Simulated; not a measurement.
A series of runs on the (100) slab of CdS (cut from a parent of space group no. 186; 12 atoms in the cell)

```
CELL_PARAMETERS angstrom
      4.15592     0.00000     0.00000
      0.00000     6.75860     0.00000
      0.00000     0.00000    19.62750
ATOMIC_POSITIONS crystal
  Cd 0.25000 0.50022 0.25474
  Cd 0.25000 0.00022 0.37737
  Cd 0.75000 0.50022 0.43869
  Cd 0.75000 0.00022 0.56131
  Cd 0.25000 0.50022 0.62263
  Cd 0.25000 0.00022 0.74526
  S  0.25000 0.87678 0.25474
  S  0.25000 0.37678 0.37737
  S  0.75000 0.87678 0.43869
  S  0.75000 0.37678 0.56131
  S  0.25000 0.87678 0.62263
  S  0.25000 0.37678 0.74526
```

Base run A: PBE, PAW files, self-consistent single point.

Its settings: basis.ecutwfc = 420 eV; kpoints.mp_grid.grid = 6 4 1; hamiltonian.xc = pbe; hamiltonian.pseudopotentials = {kind: paw} (the program's default PAW files); scf.occupations.method = fermi_dirac; scf.occupations.width = 0.1 eV.

The starting cell comes from a database of computed structures (which also holds hypothetical and non-ambient phases and stackings), without a prior relaxation at this level. The slab is cut from that crystal, and its faces are unrelaxed. The cut leaves the outermost atoms with two of their four bonds, unlike the usual, more stable (100) termination of wurtzite, where they keep three. Its lattice was rescaled in the plane by a random factor within 2.5 % of one. Spin polarisation is off, though cut faces can carry moments; the slab shows no gap. In the base run, forces exceed 1 eV/Å.

Absolute energies have different zeros for different potentials, functionals, Hubbard and dispersion terms and are not compared across them.

Runs:
- B: hamiltonian.xc: pbe → lda [LDA (PW92)]
- C: hamiltonian.xc: pbe → pbesol [PBEsol]
- D: hamiltonian.xc: pbe → rpbe [RPBE]
- E: hamiltonian.xc: pbe → revpbe [revPBE]
- F: hamiltonian.xc: pbe → blyp [BLYP]
- G: basis.ecutwfc: 420 eV → 500 eV; hamiltonian.xc: pbe → r2scan [r2SCAN]

What does run G change against A?

The largest force goes from 1.376 to 1.657 eV/Å.

What does run F change against A?

The largest force goes from 1.376 to 1.082 eV/Å.

What does run D change against A?

The largest force goes from 1.376 to 1.260 eV/Å.

```csv
run,largest force (eV/Å)
A,1.376
B,1.749
C,1.619
D,1.260
E,1.300
F,1.082
G,1.657
```

Keys are those of the program.
